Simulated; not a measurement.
Defect calculation: V_Ni+V_Si in MnP-type NiSi

Computed with PBE, PAW (plane waves to 420 eV). Set-up: 96-site cell; 4×4×4 shifted k-points; start: the Ni site; Si 2.39 Å away; no Hubbard U; not converged in cell size; the relaxation kept the symmetry of the starting site; relaxed from one start, so a lower configuration may exist; flagged in the runs: a host that isn't quite at rest in this cell.

Neighbours after relaxation, in Å: of the emptied site: Si 2.09, Si 2.24, Si 2.24, Si 2.28, Si 2.28; of the emptied site: Ni 2.30, Ni 2.31, Ni 2.31, Ni 2.44, Ni 2.44, Si 2.59, Si 2.59.

Formation energies E_f are those of the neutral cell. Chemical conditions: Ni-richest allowed (Δμ(Ni) = -0.63 eV, Δμ(Si) = -0.37 eV, bounded by SiNi2 (Pnma); only phases computed here count, gases as isolated molecules at 0 K); Si-richest allowed (Δμ(Ni) = -0.95 eV, Δμ(Si) = -0.056 eV, bounded by fluorite-type NiSi2; only phases computed here count, gases as isolated molecules at 0 K). Reference phases: Ni: fcc Ni, ferromagnetic, Si: silicon.

The name describes the start; the neighbours show where the atoms ended.

```tsv
charge	moment (μB)	largest move off a lattice site (Å)	E_f, Ni-richest allowed (eV)	E_f, Si-richest allowed (eV)
0	not spin-polarised	0.20	2.53	2.53
```

Flagged in the runs: a host that isn't quite at rest in this cell.

All states together cost very roughly 2.1 core-hours.
